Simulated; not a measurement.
A periodic model of amorphous Al26O41 on silicon (001): The first 36 atoms are the crystal; the cell repeats, so the film has two interfaces. The lateral cell is the crystal's; the film's thickness and make-up were set by hand, and it can trade atoms with the crystal's faces.

The film was packed at random, melted and quenched on the CHGNet potential while the crystal's atoms were held, annealed with the faces free, and all was then relaxed with DFT. O atoms were pushed apart under 1.9 Å during the dynamics, to hinder bonds among them. The hot cell started wider than the set density and was brought back towards it in steps. It is the lowest in DFT energy of 4 quenches. It is a model cell: composition and starting density were chosen by hand. No dispersion term was used.

```
CELL_PARAMETERS angstrom
      7.73556     0.00000     0.00000
      0.00000     7.73556     0.00000
      0.00000     0.00000    25.74345
ATOMIC_POSITIONS crystal
  Si 0.29845 0.30648 0.00475
  Si 0.25513 0.80381 0.02045
  Si 0.79620 0.28877 0.00088
  Si 0.84833 0.79632 0.01558
  Si 0.26447 0.07091 0.06379
  Si 0.27993 0.54226 0.06394
  Si 0.78128 0.05686 0.06033
  Si 0.79383 0.53522 0.05823
  Si 0.02030 0.06547 0.11784
  Si 0.03204 0.55304 0.11612
  Si 0.52708 0.06062 0.11320
  Si 0.53871 0.55678 0.11220
  Si 0.02732 0.31387 0.17088
  Si 0.02505 0.80917 0.16689
  Si 0.53433 0.31279 0.16751
  Si 0.53217 0.80928 0.16561
  Si 0.28123 0.31487 0.22120
  Si 0.27837 0.81468 0.21785
  Si 0.78020 0.32596 0.22266
  Si 0.77835 0.81491 0.22065
  Si 0.27935 0.06187 0.27286
  Si 0.27465 0.57152 0.27231
  Si 0.78526 0.07102 0.27061
  Si 0.77886 0.57457 0.27778
  Si 0.02653 0.06993 0.32623
  Si 0.03557 0.57945 0.33053
  Si 0.53709 0.07645 0.32138
  Si 0.51798 0.57736 0.32649
  Si 0.03594 0.31904 0.37905
  Si 0.03252 0.83538 0.38622
  Si 0.50763 0.31937 0.37565
  Si 0.52196 0.83816 0.37569
  Si 0.27753 0.26339 0.43513
  Si 0.28732 0.95348 0.42323
  Si 0.76552 0.35549 0.42096
  Si 0.76291 0.77553 0.43120
  Al 0.35418 0.53821 0.87152
  Al 0.55871 0.83847 0.93195
  Al 0.85742 0.53782 0.72301
  Al 0.61014 0.09896 0.59032
  Al 0.40847 0.60335 0.57800
  Al 0.80519 0.70921 0.55419
  Al 0.11226 0.76699 0.63784
  Al 0.99334 0.22902 0.93027
  Al 0.89428 0.31826 0.52647
  Al 0.70614 0.40458 0.63559
  Al 0.53952 0.25625 0.94779
  Al 0.31961 0.28147 0.65529
  Al 0.10261 0.00649 0.72319
  Al 0.65312 0.73264 0.82569
  Al 0.27263 0.23012 0.54409
  Al 0.00769 0.05889 0.59577
  Al 0.50009 0.43670 0.76131
  Al 0.57577 0.79414 0.65847
  Al 0.99344 0.53651 0.84183
  Al 0.05585 0.11949 0.83234
  Al 0.41448 0.00189 0.75645
  Al 0.20782 0.60011 0.73970
  Al 0.46624 0.89428 0.49809
  Al 0.48833 0.13447 0.84650
  Al 0.74282 0.12776 0.73500
  Al 0.98627 0.79612 0.91400
  O  0.27917 0.14512 0.71522
  O  0.05585 0.79845 0.98649
  O  0.05095 0.60733 0.68417
  O  0.52100 0.68971 0.88129
  O  0.29626 0.41228 0.59076
  O  0.01836 0.01757 0.89501
  O  0.35269 0.74511 0.63566
  O  0.54190 0.23907 0.64144
  O  0.57516 0.22522 0.77815
  O  0.05753 0.15860 0.53165
  O  0.94170 0.06758 0.77200
  O  0.77419 0.79672 0.95287
  O  0.97354 0.31679 0.86172
  O  0.33956 0.53119 0.80196
  O  0.47415 0.34297 0.88266
  O  0.14656 0.63252 0.88680
  O  0.70117 0.60898 0.67584
  O  0.66940 0.88477 0.60190
  O  0.55630 0.05334 0.90957
  O  0.36492 0.46291 0.70585
  O  0.39786 0.80055 0.97461
  O  0.93464 0.52881 0.54079
  O  0.01628 0.53062 0.77469
  O  0.27749 0.09920 0.81866
  O  0.24488 0.83278 0.74524
  O  0.71072 0.82874 0.49516
  O  0.99076 0.95650 0.66756
  O  0.81198 0.31693 0.70017
  O  0.37009 0.71713 0.52404
  O  0.56290 0.93332 0.81007
  O  0.18091 0.32996 0.95000
  O  0.63398 0.54943 0.58339
  O  0.21908 0.12222 0.61394
  O  0.67887 0.57674 0.77538
  O  0.75683 0.25494 0.47698
  O  0.59901 0.95719 0.70999
  O  0.76756 0.56501 0.43509
  O  0.46640 0.09379 0.53813
  O  0.85814 0.71657 0.85665
  O  0.99825 0.82875 0.58022
  O  0.81434 0.22068 0.59168
```

Computed with PBE, scalar-relativistic without spin-orbit coupling (plane waves to 420 eV, PAW). Sampling: a 3×3×1 Γ-centred mesh; Fermi-Dirac width 0.05 eV; no spin polarisation. On the 2D mesh stress components reach 1.9 GPa and force components 0.05 eV/Å. The crystal spans z = 0.0 to 11.2 Å (c = 25.7 Å).

The quench (nominally 280 K/ps over its main leg) was far faster than any real one, so the model tends to hold more defects than a real film. A cell of this size samples the disorder only roughly.

log10 of the states by slice (weights in the atoms' Voronoi cells, binned by the atoms' height, so slices without atoms are blank; states per eV and 1 Å slice, plus 0.01; Gaussian width 0.15 eV), x = z in Å, y = E - EF in eV:

```
|#%##%% %%###+++*+**+****#+|
|%%##%% %%#*#+++*+**+*+**#+|
|%%##%% %%#*#+++*+**+****#+|
|#%##%% ###*#+==+=+++++*+#+|
|#%#*## ###*#+==+==+=+=++#+|
|#%#*## ##*+*=--===+===++#+|
|#%**## #**+*=--=-===+=++#+|
|##**#* **+==-::--===++++#+|
|##**** ++=--:..::-====++*+|
|**++*+ ==-::.  :.:----==+=|
|++==== -:...   ..:::::-:--|
|--::-- ==+-+-: .      ..:.|
|:-.:== +*#+#+=::        . |
|=---=+ +**+#+=-:        -.|
|*+=+** ###*#=++-      ::*:|
|#*=+** **#+#===-      ::*:|
|**++## ###*#==-:      ..+-|
|*#++## #%#*#+=::      ..+-|
|*#**#% #%#*#+=-:      ..+=|
|##**%% %%#*#+==-.     ::+=|
|#%##%% %%#*#**%*::.   ::*=|
|#%##%% %%#*#*%@#=-: ..--*=|
|#%##%% %%#*##@%%+==..:--*+|
|#%##%% %%#*##%*%+++..:--*=|
|#%##%% %##*###+%+*+:::--*=|
|###*%% %##*###*@###====-*+|
|#%##%% ##**###*@#%%++*==*+|
|####%# ##**#%%*@#%%+*#*=**|
|##**## ##*+#%%#@#%%*#%#***|
|##++** ***+##%#@#%%#%%%##*|
|##++** ***+##%*@#%@#@%%%%#|
|##++** ***+##%*@%%@#@%%%%%|
|##++** ****##%*@%%@#@%@%%%|
|**++** ***+##%*@%%@#@%%%%#|
|**++** ***+##%*@%%@#@%%%%#|
|##++** ***+##%*@%%%#@%@%%#|
```
Scale: ten equal steps from -2.000 (start of ' ') to 0.9505 (end of '@'), in the order ' .:-=+*#%@'; x runs from 0.495 to 25.2, y from -6.00 (bottom) to 2.75 (top).

The cell's highest filled and lowest empty level lie 0.3 eV apart on this mesh, less than bulk silicon's gap in PBE, so interface or film states lie in the crystal's gap; no band offsets are read from this model.
